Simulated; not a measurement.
Consider this model of amorphous Ge12Sb12Te30N6. The frame is taken from the quench, at a set temperature of 300 K (mean kinetic temperature of the stretch 326 K), run with the CHGNet potential and a short-range wall. N atoms were pushed apart under 1.9 Å during the dynamics, to hinder bonds among them. The volume is set by the preparation, not predicted. It is a model cell: composition and starting density were chosen by hand, and all elements were melted together. Levels lie close to the Fermi energy in this frame, and no moments were tried. The stretch lasted under a few ps.

```
Ge2NSb2Te5
1.0
   11.82709     0.00000     0.00000
    0.00000    11.82709     0.00000
    0.00000     0.00000    11.82709
Ge Sb Te N
12 12 30 6
Cartesian
  9.92239   0.47838   5.20297
 11.05387  10.86772   8.56199
  2.16728   6.41428   9.19893
  4.29780   0.39161   5.96135
  9.38926   3.87659   4.75746
  8.29781   9.13539   4.96242
  5.02360   1.32223  11.62265
 10.34673   2.25729   7.48780
  3.09617   7.79170   5.40519
  4.90896  10.58486  10.14037
  3.06942   3.05549  10.46475
  8.36302   0.30454   8.28452
  6.46272   5.50288   1.66475
  2.25933  11.54864   0.64165
  7.04807   3.59231   8.24672
 11.77110   7.09613   2.59873
  7.60667   2.45485  10.89647
  0.90778   3.19309   7.92000
  8.53370   9.57672  10.52550
 10.28402   5.48403   9.33204
  0.42501  10.53763   4.22137
  5.92551  10.24945   2.29805
  9.94128   0.59281  11.58856
  2.85013   2.57024   2.33387
  5.38769   3.80665   6.07326
 11.13316   8.18718   5.39707
  1.45086   9.93123   6.70245
  6.28357   1.93700   2.00319
 10.91554   9.27941   0.59747
 11.31894   7.97037   9.10463
  1.12416   0.85110   9.73890
  1.72737   5.60825   6.48370
  5.47373   9.83386   6.86258
  8.71584   7.29550   3.04506
  4.78174   1.13190   8.58185
  8.55029   5.65458   6.95408
  1.05078   5.63509  11.49777
  6.89299   0.92933   4.86382
  8.75431   3.28031   1.89399
  3.60274   5.46391   2.28674
  0.82449   4.41725   3.40651
  7.74419   8.41634   7.93995
  3.38801  10.62021   3.77961
 11.61555   0.83552   2.27951
  4.96372   4.92596  10.47279
  8.28908   5.95897  11.25082
  2.23518   2.21809   5.44608
  4.97457   6.76237   8.47840
  2.26009   8.65201   1.38875
  8.62060  10.73238   2.52137
  5.68016   7.17206   4.68350
  5.91335   8.46176   0.16683
  2.39894   9.39842  10.04732
 11.55510   3.27856  11.18485
  9.46817  11.26699   9.67259
  4.42727  11.42546   0.09932
  8.65899   2.10655   8.58062
 10.21549   2.47149   5.60250
  9.90899   0.31448   7.14875
  3.39057   2.16925   0.35537
```

Calculation: PBE-D3(BJ), scalar-relativistic without spin-orbit coupling, PAW (unnamed code default set, large-core Te) (plane waves to 420 eV). Sampling: one k-point at (1/4, 1/4, 1/4); Fermi-Dirac width 0.05 eV; no spin polarisation. One k-point is coarse where levels lie close to the Fermi energy, as here: forces can move by some tenths of an eV/Å on a denser mesh.

What static pressure (without the ions' kinetic part) does the frame have on this sampling and cutoff?

1.07 GPa

What forces act on the atoms?


```json
[
 {"atom": "Ge1", "Fx": "-0.01", "Fy": "0.70", "Fz": "0.26"},
 {"atom": "Ge2", "Fx": "-0.10", "Fy": "0.61", "Fz": "-0.69"},
 {"atom": "Ge3", "Fx": "0.34", "Fy": "0.84", "Fz": "-1.00"},
 {"atom": "Ge4", "Fx": "0.06", "Fy": "0.12", "Fz": "-0.27"},
 {"atom": "Ge5", "Fx": "0.27", "Fy": "0.00", "Fz": "-0.09"},
 {"atom": "Ge6", "Fx": "-0.18", "Fy": "0.20", "Fz": "0.06"},
 {"atom": "Ge7", "Fx": "-0.26", "Fy": "0.15", "Fz": "-0.61"},
 {"atom": "Ge8", "Fx": "-1.51", "Fy": "-0.98", "Fz": "-0.34"},
 {"atom": "Ge9", "Fx": "0.01", "Fy": "0.23", "Fz": "-0.27"},
 {"atom": "Ge10", "Fx": "-0.03", "Fy": "-0.63", "Fz": "0.42"},
 {"atom": "Ge11", "Fx": "-0.75", "Fy": "-0.13", "Fz": "-0.20"},
 {"atom": "Ge12", "Fx": "-1.53", "Fy": "-1.46", "Fz": "-0.42"},
 {"atom": "Sb13", "Fx": "-0.24", "Fy": "0.48", "Fz": "0.45"},
 {"atom": "Sb14", "Fx": "0.67", "Fy": "-0.03", "Fz": "-0.27"},
 {"atom": "Sb15", "Fx": "0.14", "Fy": "-0.11", "Fz": "0.35"},
 {"atom": "Sb16", "Fx": "-0.36", "Fy": "0.00", "Fz": "-0.20"},
 {"atom": "Sb17", "Fx": "0.63", "Fy": "-0.28", "Fz": "0.33"},
 {"atom": "Sb18", "Fx": "0.90", "Fy": "-0.02", "Fz": "0.46"},
 {"atom": "Sb19", "Fx": "0.06", "Fy": "-0.61", "Fz": "0.51"},
 {"atom": "Sb20", "Fx": "0.04", "Fy": "-0.82", "Fz": "-0.44"},
 {"atom": "Sb21", "Fx": "-0.69", "Fy": "0.92", "Fz": "-0.92"},
 {"atom": "Sb22", "Fx": "-0.73", "Fy": "0.16", "Fz": "-0.27"},
 {"atom": "Sb23", "Fx": "-0.48", "Fy": "-0.20", "Fz": "-0.25"},
 {"atom": "Sb24", "Fx": "0.64", "Fy": "0.18", "Fz": "0.06"},
 {"atom": "Te25", "Fx": "-0.30", "Fy": "-0.08", "Fz": "-0.78"},
 {"atom": "Te26", "Fx": "-0.43", "Fy": "-0.84", "Fz": "0.11"},
 {"atom": "Te27", "Fx": "1.08", "Fy": "0.07", "Fz": "1.60"},
 {"atom": "Te28", "Fx": "-0.17", "Fy": "-0.06", "Fz": "1.53"},
 {"atom": "Te29", "Fx": "-0.20", "Fy": "0.34", "Fz": "0.04"},
 {"atom": "Te30", "Fx": "-0.15", "Fy": "0.91", "Fz": "-0.28"},
 {"atom": "Te31", "Fx": "-0.18", "Fy": "-1.01", "Fz": "0.01"},
 {"atom": "Te32", "Fx": "0.10", "Fy": "0.61", "Fz": "-0.15"},
 {"atom": "Te33", "Fx": "-0.39", "Fy": "-0.49", "Fz": "-0.03"},
 {"atom": "Te34", "Fx": "0.15", "Fy": "-1.08", "Fz": "-0.21"},
 {"atom": "Te35", "Fx": "-0.08", "Fy": "0.60", "Fz": "0.68"},
 {"atom": "Te36", "Fx": "0.75", "Fy": "-0.17", "Fz": "-0.56"},
 {"atom": "Te37", "Fx": "0.34", "Fy": "0.75", "Fz": "1.08"},
 {"atom": "Te38", "Fx": "-0.06", "Fy": "0.03", "Fz": "0.36"},
 {"atom": "Te39", "Fx": "0.49", "Fy": "0.03", "Fz": "0.06"},
 {"atom": "Te40", "Fx": "0.24", "Fy": "-0.16", "Fz": "0.30"},
 {"atom": "Te41", "Fx": "-1.21", "Fy": "0.20", "Fz": "0.41"},
 {"atom": "Te42", "Fx": "0.03", "Fy": "0.49", "Fz": "0.01"},
 {"atom": "Te43", "Fx": "-0.11", "Fy": "-0.14", "Fz": "-0.09"},
 {"atom": "Te44", "Fx": "0.48", "Fy": "0.76", "Fz": "-0.05"},
 {"atom": "Te45", "Fx": "0.17", "Fy": "0.00", "Fz": "1.18"},
 {"atom": "Te46", "Fx": "0.18", "Fy": "0.54", "Fz": "-0.56"},
 {"atom": "Te47", "Fx": "-0.33", "Fy": "-0.42", "Fz": "0.26"},
 {"atom": "Te48", "Fx": "-0.39", "Fy": "0.30", "Fz": "-0.34"},
 {"atom": "Te49", "Fx": "0.07", "Fy": "-0.17", "Fz": "-0.25"},
 {"atom": "Te50", "Fx": "1.26", "Fy": "0.46", "Fz": "-0.18"},
 {"atom": "Te51", "Fx": "0.19", "Fy": "0.04", "Fz": "-0.35"},
 {"atom": "Te52", "Fx": "-0.30", "Fy": "-0.95", "Fz": "0.26"},
 {"atom": "Te53", "Fx": "0.19", "Fy": "0.01", "Fz": "-0.27"},
 {"atom": "Te54", "Fx": "-0.28", "Fy": "-1.16", "Fz": "0.23"},
 {"atom": "N55", "Fx": "0.33", "Fy": "0.26", "Fz": "0.30"},
 {"atom": "N56", "Fx": "0.09", "Fy": "-0.54", "Fz": "-0.41"},
 {"atom": "N57", "Fx": "0.56", "Fy": "2.19", "Fz": "-0.30"},
 {"atom": "N58", "Fx": "-0.45", "Fy": "-0.62", "Fz": "0.01"},
 {"atom": "N59", "Fx": "1.85", "Fy": "-0.40", "Fz": "0.33"},
 {"atom": "N60", "Fx": "-0.41", "Fy": "0.37", "Fz": "-0.62"}
]
```
(forces in eV/Å)
